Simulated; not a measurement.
# What biaxial strain +1.50 %, plane normal [001], relaxed out of plane does to SrO

The reference is SrO in the rock salt structure (space group Fm-3m, No. 225; a = 5.122 Å). Axes: x, y, z lie along the cube axes.

It is then changed as follows: biaxial strain +1.50 %, plane normal [001], relaxed out of plane (Cartesian); in-plane vectors clamped, the third vector and the atoms free.

All numbers come from DFT with PBEsol, PAW potentials and a 420 eV plane-wave cutoff, no spin-orbit coupling. k-mesh 11×11×11 (Γ-centred); smearing 0.05 eV (Fermi–Dirac).

```tsv
quantity	base	changed	shift
volume per atom	16.80 Å³	17.18 Å³	+0.374 Å³
shortest interatomic distance	2.561 Å	2.541 Å	-0.020 Å
energy relative to the base (free energy F)	0 meV/atom	+4.6 meV/atom	+4.6 meV/atom
pressure (mean of the normal stresses, compression positive)	0.0 kbar	-18.7 kbar	-18.62 kbar
band gap	3.20 eV	3.10 eV	-0.10 eV
gap character	indirect, Γ → X	indirect, Γ → M	–
smallest direct gap	3.26 eV	3.26 eV	-0.007 eV
electron mass	1.2 mₑ along k, 0.39 mₑ across (at X)	1.2 mₑ along k, 0.40 mₑ across (at M)	–
valence-band top at Γ (three highest levels, from the VBM)	0.00, 0.00, 0.00 eV	0.00, -0.08, -0.08 eV	–
out-of-plane strain	–	-0.77 %	–
ratio −ε⊥/ε∥	–	0.51	–
mean in-plane stress (compression positive)	–	-2.8 GPa	–
```

Cost of the whole job for the changed cell (relaxation, final SCF and bands): around 23 core-seconds (rough).

Effective masses come from finite differences of ±0.01 Å⁻¹. Along k means along the line from Γ to the band edge. Stability against distortions was not tested. Labels are those of the standard path for the cell's own space group: M of the strained cell is the cubic cell's X point along z.
